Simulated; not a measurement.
Consider a 120-atom cell of (Ga,Al)2O3 started in the beta-gallia structure, site fractions Ga 0.500, Al 0.500, short-range order -0.04 among the nearest mixed sites (0 is random, a negative value favours unlike neighbours), space group P1 at the end. Its start:

```xyz
120
Lattice="-0.0005 -9.0190 -0.0001 11.8282 0.0007 -2.9212 -0.0049 0.0002 11.5476" Properties=species:S:1:pos:R:3 pbc="T T T"
Ga     1.0819    -9.0260     4.3122
Al     1.0385    -9.0281    10.1029
Ga     1.0515    -3.0285     4.3472
Al     1.0336    -3.0221    10.0927
Al     6.9574    -1.4726     2.8602
Ga     7.0387    -1.4826     8.6450
Al     1.0739    -5.9857     4.3071
Al     1.0767    -5.9922    10.1179
Al     6.9601    -4.5373     2.8545
Ga     7.0265    -4.5425     8.6343
Al     6.9371    -7.5122     2.8865
Ga     7.0258    -7.4980     8.6769
Ga    10.7289    -9.0189    -1.4651
Ga    10.7683    -9.0324     4.2910
Ga    10.7320    -3.0234    -1.5021
Ga    10.7748    -3.0265     4.2564
Ga     4.8743    -1.4773    -0.0137
Ga     4.8279    -1.4897     5.7685
Ga    10.7399    -6.0034    -1.4669
Al    10.7547    -5.9786     4.2993
Ga     4.8229    -4.5473    -0.0291
Al     4.8313    -4.5440     5.7724
Ga     4.8357    -7.4984    -0.0283
Ga     4.8717    -7.4916     5.7402
Al     7.8114     0.0224    -0.0370
Al     7.7949     0.0133     5.6658
Ga     7.7953    -3.0194    -0.1038
Ga     7.7580    -3.0133     5.6089
Ga     1.8838    -1.5077     1.2830
Al     1.8661    -1.5233     7.1736
Al     7.8082    -6.0276    -0.0343
Al     7.7944    -6.0182     5.6540
Al     1.8756    -4.5353     1.3686
Al     1.8626    -4.5115     7.1565
Al     1.8687    -7.4978     1.3657
Ga     1.8347    -7.4902     7.0915
Al     4.0484     0.0290     2.9197
Ga     4.0003     0.0242     8.7477
Ga     4.0657    -3.0212     3.0029
Ga     4.0267    -3.0218     8.7381
Al     9.9276    -1.5120     1.4794
Al     9.9704    -1.5221     7.2214
Al     4.0421    -6.0216     2.9323
Al     4.0068    -6.0050     8.6794
Al     9.9407    -4.5120     1.5014
Al     9.9715    -4.5019     7.2043
Ga     9.9609    -7.4937     1.5606
Ga     9.9889    -7.5081     7.2533
O      1.8853     0.0697     0.1228
O      1.9202    -0.0561     5.9622
O      1.9012    -3.0873     0.1116
O      1.9060    -3.0182     5.9894
O      7.8769    -1.4410    -1.2534
O      7.7733    -1.4412     4.4407
O      1.8623    -6.0133     0.1782
O      1.8831    -5.9390     5.8952
O      7.8825    -4.5840    -1.2704
O      7.7954    -4.5696     4.4236
O      7.8910    -7.5083    -1.2275
O      7.7744    -7.5152     4.4650
O      9.8933    -9.0766     2.6827
O      9.9130    -9.0734     8.4259
O      9.8932    -3.0092     2.6471
O      9.9018    -3.0173     8.3941
O      3.9851    -1.4317     4.1298
O      3.9240    -1.5017     9.9630
O      9.9190    -5.9399     2.7425
O      9.9142    -5.9521     8.4236
O      4.0453    -4.5874     4.1765
O      3.9624    -4.5737     9.8943
O      4.0311    -7.5086     4.0985
O      3.9312    -7.4376     9.9151
O      2.0940     0.0753     2.7274
O      1.9807    -0.0554     8.5565
O      2.0559    -3.0777     2.7334
O      1.9835    -3.0275     8.5364
O      7.9649    -1.4423     1.3535
O      8.0100    -1.4581     7.0324
O      2.0541    -6.0128     2.7700
O      2.0380    -5.9433     8.5612
O      7.9747    -4.5721     1.3528
O      8.0155    -4.5642     7.0256
O      7.9199    -7.5103     1.3413
O      7.9599    -7.5012     7.0068
O      9.7382    -9.0605     0.1345
O      9.7498    -9.0728     5.8630
O      9.7868    -3.0153     0.1528
O      9.8098    -3.0066     5.8857
O      3.8856    -1.4361     1.5809
O      3.7938    -1.5122     7.3378
O      9.7423    -5.9703     0.1441
O      9.7672    -5.9557     5.8077
O      3.8290    -4.5908     1.5699
O      3.8289    -4.5698     7.2850
O      3.8364    -7.4940     1.5732
O      3.8448    -7.4502     7.3380
O      5.9401     0.0286     0.0270
O      5.9243     0.0038     5.8380
O      5.8739    -3.0252     0.0412
O      5.8102    -3.0628     5.8086
O     11.7942    -1.5119    -1.4231
O     11.8385    -1.5168     4.3500
O      5.9431    -6.0174     0.0336
O      5.9098    -5.9547     5.8142
O     11.8327    -4.5099    -1.4133
O     11.8107    -4.5593     4.3439
O     11.8133    -7.5147    -1.4133
O     11.7298    -7.4548     4.3391
O      5.9535    -9.0076     2.8176
O      5.9460    -9.0052     8.6195
O      6.0323    -3.0059     2.8305
O      5.9806    -3.0075     8.6147
O     -0.0164    -1.5070     4.2764
O      0.0580    -1.5133    10.0796
O      5.9535    -6.0175     2.8134
O      5.9019    -6.0197     8.6004
O      0.0009    -4.5645     4.2841
O      0.0493    -4.5180    10.0567
O      0.0795    -7.4591     4.3027
O      0.1133    -7.5019    10.0395
```

The mixing enthalpy is taken against the end members in the beta-gallia type (which need not be the stable form of Al2O3), relaxed in the same cell and mesh.

These are PBE (plane waves to 420 eV, PAW) values and carry that method's errors. No spin–orbit coupling; PBE gaps are too small against experiment. Its k-point mesh 3×2×2, Fermi–Dirac width 0.01 eV.

```csv
end member,weight,volume per atom (Å³)
Ga2O3,0.500,10.96
Al2O3,0.500,9.65
```

**Question.** Predict the alloy's volume, bond lengths, mixing enthalpy and gap.

**Answer.** 
```
Item                                                                                                    Value
----------------------------------------------------------  -------------------------------------------------
volume per atom                                                                                      10.27 Å³
Al–O bonds                                                      1.906 Å on average, from 1.765 to 2.065 (126)
Ga–O bonds                                                      1.937 Å on average, from 1.835 to 2.145 (114)
mixing enthalpy per site of the mixed sublattice                                                        9 meV
departure of the mean lattice parameter from Vegard's line  under 0.15 %, inside the noise of the relaxations
PBE gap over the mesh and listed points off it                                                        2.96 eV
```
